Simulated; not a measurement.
Base system: HfRu in the CsCl type structure (space group Pm-3m, No. 221; a = 3.2088 Å; relaxed with 0.1 eV smearing). Axes: x, y, z lie along the cube axes.

Calculations: DFT with PBEsol, PAW potentials and a 420 eV plane-wave cutoff, no spin-orbit coupling.

Before the change:

```
Item      Result
--------  ------
Band gap    zero
```

Perturbation: the cell is stretched by 0.97 % along z with no lateral relaxation, atoms relaxed at fixed cell.

**Question.** How does this affect the band gap, stress and energy relative to the base?

**Answer.** The band gap remains zero; the stress (xx, yy, zz, yz, xz, xy; compression positive) amounts to (-1.2, -1.2, -3.7, 0.0, 0.0, 0.0) GPa; the energy goes up by 1.9 meV/atom.

The cells carry an imposed strain or load. Stability against distortions was not tested. The final runs are not spin-polarised.
